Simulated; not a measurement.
Antifluorite Na2O was calculated with LDA (plane waves, PAW).

Run with plane-wave cutoff 520 eV, 10×10×10 k mesh, Fermi–Dirac smearing 0.01 eV, scalar-relativistic PAW data made under PBE.

The direct gap at Γ against volume; x = 100 ln(V/13.157 Å³). One gap is withheld.

```json
[
 {"V (Å³/atom)": "12.367", "x": "-6.19", "gap (eV)": "?"},
 {"V (Å³/atom)": "12.630", "x": "-4.09", "gap (eV)": "2.377"},
 {"V (Å³/atom)": "12.893", "x": "-2.03", "gap (eV)": "2.289"},
 {"V (Å³/atom)": "13.157", "x": "0.00", "gap (eV)": "2.204"},
 {"V (Å³/atom)": "13.420", "x": "1.98", "gap (eV)": "2.124"},
 {"V (Å³/atom)": "13.683", "x": "3.92", "gap (eV)": "2.046"},
 {"V (Å³/atom)": "13.946", "x": "5.82", "gap (eV)": "1.972"}
]
```

Task: Fit a straight line to the rows shown, give the volume deformation potential and predict the withheld gap.

Result: Means of the 6 rows: x̄ = 0.933, ȳ = 2.1687 eV. Σ(x − x̄)(y − ȳ) = -2.8103 and Σ(x − x̄)² = 68.782, so the slope is -0.0409 eV per unit of x, and dE_g/d ln V = -4.1 eV. At x = -6.19: 2.1687 + (-0.0409) × (-6.19 − (0.933)) = 2.460 eV. The run gives 2.470 eV, 0.010 eV above the line, as the curve bends the same way over all rows.
